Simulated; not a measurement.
Start of a relaxation of (Si,Sn) alloy cell Sn3Si5 (diamond start), prepared with a machine-learned potential:

```
CELL_PARAMETERS angstrom
      0.00684     5.88777     5.87657
      5.88085     0.01496     5.86845
      5.91024     5.90903    -0.01442
ATOMIC_POSITIONS crystal
  Si 0.98641 0.99033 0.99807
  Sn 0.00857 0.01893 0.50388
  Si 0.97785 0.51492 0.02689
  Sn 0.01496 0.48516 0.47553
  Si 0.51639 0.98307 0.01966
  Si 0.49072 0.01508 0.47646
  Si 0.49212 0.49236 0.02260
  Si 0.51680 0.50908 0.47008
  Sn 0.13306 0.13087 0.09397
  Si 0.14643 0.10754 0.65249
  Si 0.13764 0.63418 0.09655
  Sn 0.13707 0.60335 0.64761
  Si 0.62316 0.12930 0.12133
  Sn 0.59744 0.12866 0.63709
  Si 0.62271 0.62726 0.12053
  Sn 0.60357 0.63261 0.63893
```

Method: PBE (plane waves to 420 eV, PAW). Scalar-relativistic, without spin–orbit coupling. Its k-point mesh 4×4×4, Fermi–Dirac width 0.01 eV.

Held fixed: nothing of the cell; free forces relaxed under 0.03 eV/Å.

### Question
What does it relax into, and how much energy is released?

### Answer
The energy falls by 0.416 eV, and the end has space group P1.

```
CELL_PARAMETERS angstrom
      0.01500     5.92658     5.89911
      5.91914     0.01023     5.90392
      5.92698     5.93928     0.00243
ATOMIC_POSITIONS crystal
  Si 0.99551 0.99240 0.99602
  Sn 0.00734 0.00887 0.50617
  Si 0.98749 0.51333 0.01321
  Sn 0.01260 0.48739 0.48727
  Si 0.51167 0.98883 0.01246
  Si 0.48933 0.01064 0.48786
  Si 0.49264 0.49504 0.01579
  Si 0.50854 0.50768 0.47761
  Sn 0.13033 0.13122 0.10817
  Si 0.13967 0.11139 0.64051
  Si 0.13046 0.63036 0.10784
  Sn 0.13573 0.61303 0.63754
  Si 0.62243 0.12474 0.12559
  Sn 0.60802 0.13038 0.63052
  Si 0.62434 0.62746 0.12436
  Sn 0.60881 0.62995 0.63075
```
